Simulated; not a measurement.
PbS, thickness series

Start from PbS (space group Cmcm, No. 63; a = 4.1293 Å, b = 11.7356 Å, c = 4.2605 Å; a cell from a computed database, its experimental status unchecked; a layered crystal).

Free-standing slabs (4 atom(s) a layer) normal to the stacking axis with 15 Å of vacuum; in-plane cell relaxed.

Calculations: plane-wave PAW DFT at the r2SCAN+rVV10 level (unnamed code 500 eV), no spin-orbit coupling, earlier PAW set.

```tsv
change	gap character	band gap	shortest interatomic distance
base	–	1.34 eV	2.683 Å
1 layer	indirect, Y–Γ (22 % along) → Γ–X (89 % along)	2.12 eV	2.657 Å
2 layers	indirect, k = (0, 3/8, 0) in the run's primitive reciprocal basis → Γ	1.80 eV	2.668 Å
3 layers	indirect, k = (0, 3/8, 0) in the run's primitive reciprocal basis → Γ	1.65 eV	2.670 Å
4 layers	indirect, k = (0, 3/8, 0) in the run's primitive reciprocal basis → Γ	1.57 eV	2.668 Å
```

With Pb present, leaving out spin-orbit coupling can change the band edges. Whether these cells are dynamically stable was not tested. This is not the structure that PbS has at room temperature and ambient pressure. k-point labels follow each cell's own Brillouin zone.
